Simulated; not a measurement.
The reference is CaS in the rock salt structure (space group Fm-3m, No. 225; a = 5.633 Å). Axes: x, y, z lie along the cube axes.

Structures relaxed with PBEsol, without spin-orbit coupling.

Base:

Simulated powder pattern, Co Kα, λ = 1.79026 Å (kinematic, ideal powder, no thermal factors, no anomalous dispersion; the 14 strongest lines at most, above 2 %, up to 2θ = 90°):

```json
[
 {"2θ (°)": "31.95", "I/Imax (%)": "2.6", "hkl": "(111)"},
 {"2θ (°)": "37.06", "I/Imax (%)": "100", "hkl": "(200)"},
 {"2θ (°)": "53.42", "I/Imax (%)": "64", "hkl": "(220)"},
 {"2θ (°)": "66.80", "I/Imax (%)": "21", "hkl": "(222)"},
 {"2θ (°)": "78.93", "I/Imax (%)": "9.7", "hkl": "(400)"}
]
```

After one change:

Simulated powder pattern, Co Kα, λ = 1.79026 Å (kinematic, ideal powder, no thermal factors, no anomalous dispersion; the 14 strongest lines at most, above 2 %, up to 2θ = 90°):

```tsv
2θ (°)	I/Imax (%)
31.74	3.9
36.31	53
37.06	100
52.85	67
53.42	32
66.31	32
77.09	5.1
78.93	9.7
88.78	15
```

Problem. Which change produced these results?
A) uniaxial strain ε_zz = −3.00 %
B) uniaxial strain ε_zz = +2.00 %
C) uniaxial strain ε_zz = −2.50 %
D) uniaxial strain ε_zz = +1.50 %

Solution. B, uniaxial strain ε_zz = +2.00 %. Its volume per atom is 22.79 Å³ against 22.34 Å³, and its space group is I4/mmm (No. 139).

No phonon test of stability was made.
